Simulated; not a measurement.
Starting structure for a constructed model of the (111) surface of fcc Ag, (√3x√3)R30° layer of Li, one a cell, on the site that continues the host's stacking (bottom of the slab: a bare face, its two planes held).

```xyz
19
Lattice="4.4001 2.5404 0.0000 -4.4001 2.5404 0.0000 0.0000 0.0000 30.5000" Properties=species:S:1:pos:R:3 pbc="T T T"
Ag    -2.9334     1.6936     8.1161
Ag     0.0000     1.6936     8.1161
Ag     2.9334     1.6936     8.1161
Ag    -1.4667     0.8468    10.5112
Ag     1.4667     0.8468    10.5112
Ag     0.0000     3.3872    10.5112
Ag     0.0000     0.0000    12.9063
Ag    -1.4667     2.5404    12.9063
Ag     1.4667     2.5404    12.9063
Ag    -2.9334     1.6936    15.3014
Ag     0.0000     1.6936    15.3014
Ag     2.9334     1.6936    15.3014
Ag    -1.4667     0.8468    17.6965
Ag     1.4667     0.8468    17.6965
Ag     0.0000     3.3872    17.6965
Ag     0.0000     0.0000    20.0916
Ag    -1.4667     2.5404    20.0916
Ag     1.4667     2.5404    20.0916
Li    -2.9334     1.6936    22.3839
```

Method: PBE (plane waves to 420 eV, PAW).

Model: 19-atom slab, 14.3 Å thick at the start with caps and adatoms, 9x9x1 mesh, Fermi-Dirac 0.1 eV, dipole correction, 6 atoms held, the rest relaxed; symmetry of the start imposed; no spin, no spin-orbit, no U. Held atoms (counted from 1): 1, 2, 3, 4, 5, 6.

**Question.** Which atoms move most when this structure relaxes, how far, and what energy is gained?

**Answer.** the energy falls by 0.082 eV. It is one candidate, not shown to be the stable structure of the face. Moves over a fifth of the largest (Å, atoms counted from 1):

```
atom    Δx    Δy     Δz
----  ----  ----  -----
Li19  0.00  0.00  -0.29
```

Path of the relaxation:

```json
[
 {"step": "1", "E − E_final (eV)": "0.082", "largest force component (eV/Å)": "0.498"},
 {"step": "2", "E − E_final (eV)": "0.005", "largest force component (eV/Å)": "0.113"},
 {"step": "3", "E − E_final (eV)": "0.001", "largest force component (eV/Å)": "0.056"},
 {"step": "4", "E − E_final (eV)": "0.000", "largest force component (eV/Å)": "0.003"}
]
```
